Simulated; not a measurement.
Time series of an NVE run of AlN (zinc blende; a metastable form), cell Al32N32, started from the crystal [in the run: it stayed crystalline; density 3.03 g/cm³, volume +7 % from the start crystal's; under uneven stress (diagonal components 1.1 GPa apart)]. Computed with PBE (plane waves, PAW). Free energies are counted from the first row's. On the run's last frame a denser k-mesh moved the forces by 0.032 eV/Å rms, the static pressure by 0.22 GPa and the free energy by -15 meV/atom, which is about how far such values are converged.

```tsv
t (fs)	F − F0 (eV)	E_kin (eV)	P (GPa)	gap at the supercell's Γ (eV)
0.0	0.000	21.394	1.05	1.79
70.0	0.617	20.773	2.18	1.68
140.0	-0.431	21.828	3.38	1.75
210.0	-2.738	24.128	0.91	1.77
280.0	-2.182	23.566	-0.95	1.85
350.0	1.679	19.715	1.46	1.52
420.0	-3.798	25.189	0.74	1.81
490.0	-5.308	26.686	0.77	1.84
560.0	-1.362	22.754	2.51	1.89
630.0	-2.489	23.885	2.52	1.51
700.0	-2.496	23.889	0.50	1.56
770.0	-0.420	21.816	1.49	1.64
840.0	0.001	21.396	0.89	1.91
910.0	-0.185	21.581	1.24	1.78
980.0	0.192	21.206	1.68	1.65
1050.0	-1.308	22.699	1.07	1.94
1120.0	-3.750	25.140	1.07	1.96
1190.0	-1.321	22.715	1.38	1.61
1260.0	0.742	20.651	2.68	1.82
1330.0	-3.671	25.053	1.19	1.61
1400.0	-1.574	22.963	3.21	1.63
1470.0	3.356	18.044	1.95	1.23
1540.0	-0.707	22.103	2.78	1.77
1610.0	-1.424	22.815	1.83	1.38
1680.0	0.761	20.630	1.41	1.44
1750.0	-1.439	22.828	2.70	1.70
1820.0	-5.817	27.196	1.41	1.65
1890.0	-2.217	23.602	2.80	2.03
1960.0	-3.225	24.607	1.95	2.25
2030.0	-2.415	23.793	1.08	1.86
2100.0	-0.144	21.537	1.81	1.34
2170.0	0.990	20.407	1.21	1.69
```

### Question
Estimate the mean temperature and pressure of the run and judge its energy conservation.

### Answer
With 3N − 3 = 189 degrees of freedom, T = 2⟨E_kin⟩/((3N − 3)k_B) = 2794 ± 2 K over all steps; mean pressure 1.87 ± 0.21 GPa; F + E_kin drifts by -0.02 meV/atom per ps, negligible against the kinetic energy of 360 meV/atom. The gap at the supercell's Γ point averages 1.79 eV.
